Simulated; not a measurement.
Antifluorite Rb2S, treated with PBE-D4 (plane waves, PAW).

Settings: plane-wave cutoff 520 eV, 8×8×8 k mesh, Fermi–Dirac smearing 0.01 eV, scalar-relativistic PAW data made under PBE.

Computed at the level's own relaxed cell.

Problem. Predict the volume per atom, band gap, smallest direct gap on the k points sampled and lattice parameter a.

Solution. 
* **volume per atom**: 39.07 Å³/atom
* **band gap**: 2.02 eV
* **smallest direct gap on the k points sampled**: 2.39 eV
* **lattice parameter a**: 7.768 Å

Spin–orbit coupling is not included.

The result took around 30 core-seconds (rough).
